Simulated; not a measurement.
## A computed series for hypothetical CsCl type NiO: thickness series

The reference is NiO in the CsCl type structure (space group Pm-3m, No. 221; ferromagnetic; a hypothetical phase, not in the database extracts checked).

```xyz
2
Lattice="2.6123 0.0000 0.0000 0.0000 2.6123 0.0000 0.0000 0.0000 2.6123" Properties=species:S:1:pos:R:3 pbc="T T T"
Ni     0.0000     0.0000     0.0000
O      1.3061     1.3061     1.3061
```

Cartesian axes are those of the cell as printed.

Free-standing slabs (2 atom(s) a layer) normal to [110] with 15 Å of vacuum; in-plane cell held at bulk.

Calculations: unnamed code, PBE, PAW, cutoff 420 eV, without spin-orbit coupling.

Notes on the quantities. excess energy per area of both faces: slab less bulk energy over the cell's area: twice a surface energy only where the slab's inside stays like the bulk; uncertain by up to 0.2 J/m²; layer's space group: with vacuum.

```tsv
case	excess energy per area of both faces	layer's space group	thickness between the outermost nuclei	largest site moment
base	–	–	–	1.45 μB
1 layer	–	Pmmm (No. 47)	–	1.26 μB
2 layers	1.2 J/m²	Pmma (No. 51)	1.82 Å	1.38 μB
3 layers	1.4 J/m²	Pmmm (No. 47)	3.56 Å	1.53 μB
4 layers	1.3 J/m²	Pmma (No. 51)	5.40 Å	1.51 μB
5 layers	1.3 J/m²	Pmmm (No. 47)	7.27 Å	1.51 μB
6 layers	1.2 J/m²	Pmma (No. 51)	9.31 Å	1.54 μB
```

The excess energy carries the mismatch between the slab's and the bulk's meshes. The atoms of the slabs were relaxed. From 4 layers on, Ni and O of the second layer also part in height, more so in thicker slabs, so the slabs' inside leaves the CsCl type structure and the excess energy is not purely that of two faces. The bulk's stability against distortions was not tested. Seeded moments were not kept for the base. No Hubbard U is applied and the magnetic state is the run's own (NiO ferromagnetic); other magnetic orders, such as antiparallel moments in neighbouring layers, were not tried and can change the energies and moments.
